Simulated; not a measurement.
# Carrier properties of CdTe (Imm2)

```
CELL_PARAMETERS angstrom
     -0.02024     3.22486     3.27112
      3.22486    -0.02024     3.27112
      3.20462     3.20462     0.00000
ATOMIC_POSITIONS crystal
  Cd 0.99874 0.99874 0.00126
  Te 0.25126 0.25126 0.24874
```

All values below come from r2SCAN with spin-orbit coupling, rigid bands (plane waves, PAW). Condition of this run: uniaxial stress along [110] of 0.5 GPa (compression positive) (the target of the relaxation). Geometry: cell and atoms relaxed with PBEsol, then loaded as said.

- band gap: 0.99 eV
- electron conductivity mass (300 K, dilute): 0.100 mₑ
- hole conductivity mass (300 K, dilute): 0.45 (x), 0.45 (y), 0.56 (z) mₑ, from the diagonal of the conductivity tensor along the cubic axes of the zinc-blende parent; x and y are not principal axes here, as the stress makes holes lighter along [110] than along [1-10]
- effective density of states N_c (300 K): 7.4e17 cm⁻³
- effective density of states N_v (300 K): 8.7e18 cm⁻³
- density-of-states mass, electrons: 0.096 mₑ
- density-of-states mass, holes: 0.49 mₑ
- Seebeck coefficient, n-type 1e19 cm⁻³, 300 K: -64 μV/K
- Seebeck coefficient, p-type 1e19 cm⁻³, 300 K: 255 μV/K
- best p-type power factor at 300 K for τ = 10 fs (best axis; densities from 1e16 to 1e21 cm⁻³ tried, whether or not they can be reached): 5.5 μW/(cm·K²) at 1e20 cm⁻³

Rigid bands; masses and Seebeck coefficients take one relaxation time τ for all states and one kind of carrier; polarons and phonon drag are left out. Geometry: cell and atoms relaxed with PBEsol.
